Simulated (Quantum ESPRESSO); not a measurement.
**Short convergence ladders for CoAl (P4mm, 2 atoms in the cell)**

```yaml
crystal:
  lattice:
    - [2.85142, 0.00000, 0.00000]
    - [0.00000, 2.85142, 0.00000]
    - [0.00000, 0.00000, 2.85142]
  atoms:
    - { symbol: Al, position: [0.50000, 0.50000, 0.51753] }
    - { symbol: Co, position: [0.00000, 0.00000, 0.00000] }
```

Base method: PBEsol, SSSP 1.1.2 efficiency (PBE) pseudopotentials (plane waves; Quantum ESPRESSO).

Base settings: ecutwfc = 50 Ry; ecutrho = 400 Ry; occupations = smearing; smearing = gauss; degauss = 0.0073499 Ry; input_dft = pbesol; potentials = {Al: Al.pbe-n-kjpaw_psl.1.0.0.UPF, Co: Co_pbe_v1.2.uspp.F.UPF}; K_POINTS = automatic 8 8 8 0 0 0; conv_thr = 1e-09 Ry.

The count of work is k-points × plane waves × bands × iterations; it is no time. Core times come from one kind of shared machine, to one figure; runs under 30 s give none.

**Shifted k-point meshes**

Only quantities that move along the ladder and can be compared are tabulated.

| K_POINTS | free energy less the last step's (meV/atom) | pressure (GPa) | largest difference of a force vector from the last step's (eV/Å) | count of work / last | core time / last (rough) |
|---|---|---|---|---|---|
| automatic 2 2 2 1 1 1 | -436.43 | -19.56 | 0.049 | 0.00097 | – |
| automatic 4 4 4 1 1 1 | -37.94 | -6.71 | 0.008 | 0.0067 | – |
| automatic 6 6 6 1 1 1 | -5.37 | -5.79 | 0.000 | 0.016 | – |
| automatic 8 8 8 1 1 1 | 0.78 | -5.72 | 0.000 | 0.045 | 0.2 |
| automatic 10 10 10 1 1 1 | -0.22 | -5.73 | 0.000 | 0.080 | 0.2 |
| automatic 12 12 12 1 1 1 | -0.21 | -5.72 | 0.000 | 0.14 | 0.2 |
| automatic 15 15 15 1 1 1 | -0.10 | -5.79 | 0.000 | 0.32 | 0.4 |
| automatic 22 22 22 1 1 1 | 0.00 | -5.72 | 0.000 | 1.0 | 1 |

Coarsest K_POINTS that holds the pressure within 0.5 GPa of the last step, with all finer ones: automatic 6 6 6 1 1 1, at 0.016 of the last step's count of work; the step before is off by 0.99 GPa.

Coarsest K_POINTS that holds the forces within 0.02 eV/Å of the last step, with all finer ones: automatic 4 4 4 1 1 1, at 0.0067 of the last step's count of work; the step before is off by 0.049 eV/Å.

Coarsest K_POINTS that holds the free energy within 0.5 meV/atom of the last step, with all finer ones: automatic 10 10 10 1 1 1, at 0.080 of the last step's count of work and about 0.2 of the last step's time; the step before is off by 0.78 meV/atom.

**The width of Fermi-Dirac smearing**

In this ladder: smearing = fd; K_POINTS = automatic 13 13 13 0 0 0.

Narrow widths need finer meshes than wide ones, so the last steps can hold mesh noise.

Only quantities that move along the ladder and can be compared are tabulated; pressure and forces are left out, as mesh noise rules them at narrow widths.

| degauss | free energy less the last step's (meV/atom) | energy extrapolated to zero width less the last step's (meV/atom) | core time / last (rough) |
|---|---|---|---|
| 0.073499 Ry | -1092.81 | -26.08 | 0.7 |
| 0.036749 Ry | -253.11 | 30.58 | 0.7 |
| 0.02205 Ry | -71.86 | 15.17 | 0.8 |
| 0.0147 Ry | -23.54 | 3.61 | 0.8 |
| 0.0073499 Ry | 0.00 | 0.00 | 1 |

Widest degauss that holds the energy extrapolated to zero width within 2 meV/atom: not settled: the last two steps still differ by 3.6 meV/atom, over half the tolerance, so the ladder does not show it.

Widest degauss that holds the free energy within 5 meV/atom: not settled: the last two steps still differ by 24 meV/atom, over half the tolerance, so the ladder does not show it.

The extrapolation to zero width removes most of the smearing's effect on the energy.

**The number of bands**

The mesh stays at the base's, so the ladder's end is converged at best in this setting alone.

Only quantities that move along the ladder and can be compared are tabulated.

```tsv
nbnd	free energy less the last step's (meV/atom)	pressure (GPa)	count of work / last
10	47.00	-5.48	0.81
11	0.00	-5.65	0.44
12	0.00	-5.60	0.49
13	0.00	-5.70	0.38
14	0.00	-5.66	0.37
20	0.00	-5.66	0.50
42	0.00	-5.67	1.0
```

From 11 bands up the pressure scatters between -5.60 and -5.70 GPa without a trend, while the free energy stays the same. This scatter is numerical noise, so it does not show a need for more than 11 bands.

Coarsest nbnd that holds the free energy within 0.5 meV/atom of the last step, with all finer ones: 11, at 0.44 of the last step's count of work; the step before is off by 47 meV/atom.

On the base run: the starting cell has typed, rounded lattice constants, without a prior relaxation at this level. Its lattice was rescaled by up to half a per cent. One atom was moved a little off its site on purpose. Spin polarisation is off. In the base run, with a pressure of about -6 GPa the cell is away from its equilibrium volume at this level.

Left out of this page: 2 runs of the series outside the window shown, repeating another row's setting, or not comparable.
